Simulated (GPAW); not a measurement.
A self-consistent single point of AlCr2C (P6_3/mmc, 8 atoms in the cell) with GPAW.

Level of theory: revPBE, LCAO dzp, GPAW PAW datasets revPBE (gpaw-data 1.0.1) in GPAW.

```yaml
crystal:
  lattice:
    - [2.80900, 0.00000, 0.00000]
    - [-1.40450, 2.43266, 0.00000]
    - [0.00000, 0.00000, 12.52954]
  atoms:
    - { symbol: Al, position: [0.66667, 0.33333, 0.25000] }
    - { symbol: Al, position: [0.33333, 0.66667, 0.75000] }
    - { symbol: Cr, position: [0.33333, 0.66667, 0.41494] }
    - { symbol: Cr, position: [0.66667, 0.33333, 0.58506] }
    - { symbol: Cr, position: [0.66667, 0.33333, 0.91494] }
    - { symbol: Cr, position: [0.33333, 0.66667, 0.08506] }
    - { symbol: C, position: [0.00000, 0.00000, 0.50000] }
    - { symbol: C, position: [0.00000, 0.00000, 0.00000] }
```

Reference input (self-consistent single point, DFT PBE, LCAO dzp, GPAW PAW datasets PBE (gpaw-data 1.0.1)): mode = lcao; h = 0.2 Å; basis = dzp; xc = PBE; kpts = 7 7 2; mesh shift (steps) = 0 0 0; occupations.name = methfessel-paxton; occupations.width = 0.136 eV; occupations.order = 1; convergence.density = 1e-05 e/electron; symmetry.symmorphic = false; symmetry.tolerance = 0.0005. This run's input differs from it in these lines:

```diff
@@ -20,3 +20,3 @@
             basis='dzp',
-            xc='PBE',
+            xc='revPBE',
             kpts={'size': (7, 7, 2), 'gamma': True},
```

Its files differ too (potentials: GPAW PAW datasets revPBE (gpaw-data 1.0.1)).

The program printed (abridged):

```
     iter     time        total  log10-change:
                         energy   eigst   dens
iter:   1 --:--:--   -73.686208        c
iter:   2 --:--:--   -67.760428        c -0.72
iter:   3 --:--:--   -59.225191        c -0.82
iter:   4 --:--:--   -59.006446        c -1.21
iter:   5 --:--:--   -58.826600        c -1.27
iter:   6 --:--:--   -58.700425        c -1.40
iter:   7 --:--:--   -58.709173        c -1.99
iter:   8 --:--:--   -58.702325c       c -2.13
iter:   9 --:--:--   -58.701269c       c -2.61
iter:  10 --:--:--   -58.701254c       c -3.18
iter:  11 --:--:--   -58.701163c       c -3.22
iter:  12 --:--:--   -58.701157c       c -3.46
   [... 2 lines left out ...]
iter:  15 --:--:--   -58.701157c       c -3.95
iter:  16 --:--:--   -58.701158c       c -4.50
iter:  17 --:--:--   -58.701159c       c -4.61
iter:  18 --:--:--   -58.701159c       c -4.98
iter:  19 --:--:--   -58.701158c       c -5.02c
Converged after 19 iterations.

Dipole moment: (-0.535199, -0.926990, -4.028572) |e|*Ang

Energy contributions relative to reference atoms: (reference = -129613.395655)

Kinetic:        -36.156839
Potential:      +21.421346
External:        +0.000000
XC:             -44.884564
Entropy (-ST):   +0.004586
Local:           +0.915842
SIC:             +0.000000
--------------------------
Free energy:    -58.699629
Extrapolated:   -58.701158

Showing only first 2 kpts
 Kpt  Band  Eigenvalues  Occupancy
  0    17      9.51791    2.00000
  0    18     10.35463    2.01500
  0    19     10.35491    2.01511
  0    20     10.38710    2.03036

  1    17      9.51069    2.00000
  1    18     10.37047    2.02159
  1    19     10.37048    2.02160
  1    20     10.37076    2.02173

Fermi level: 10.62929

No gap
No difference between direct/indirect transitions
Energy (eV): -58.701158

Forces in eV/Ang:
  0 Al   -0.00000    0.00000    0.00000
  1 Al   -0.00000   -0.00000   -0.00000
  2 Cr   -0.00000   -0.00000   -0.95531
  3 Cr    0.00000   -0.00000    0.95531
  4 Cr    0.00000   -0.00000   -0.95531
  5 Cr   -0.00000    0.00000    0.95531
  6 C     0.00000    0.00000    0.00000
  7 C     0.00000   -0.00000    0.00000
```

The run converged in 19 iterations. Against the reference run the largest force goes from 0.830 to 0.955 eV/Å.

The starting cell comes from a database of computed structures (which also holds hypothetical and non-ambient phases and stackings), without a prior relaxation at this level. Its lattice was rescaled by a random factor within 2.5 % of one. Spin polarisation is off. Values carry the incompleteness of an atom-centred basis.

Cost on one core of a shared machine: roughly 10 min.
